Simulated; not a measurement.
Consider PbTiO3 in the cubic perovskite structure (space group Pm-3m, No. 221; a = 3.935 Å).

Level of theory: r2SCAN, spin-orbit coupling left out.

For the base:

The gap character is indirect, X → Γ.

One thing is altered: the cell is scaled by 1.0120 in all directions; the atoms relax in the strained cell.

Estimate the effect on the mean gap deformation potential ΔEg/Δln V.

The mean gap deformation potential ΔEg/Δln V amounts to +1.0 eV.

Estimate the effect on the gap character.

The gap character remains indirect, X → Γ.

With Pb present, leaving out spin-orbit coupling can change the band edges. Whether these cells are dynamically stable was not tested. All final runs are without spin polarisation. Many cubic perovskites are stable only at high temperature; tilts and polar distortions were not tested. This is not the structure that PbTiO3 has at room temperature and ambient pressure.
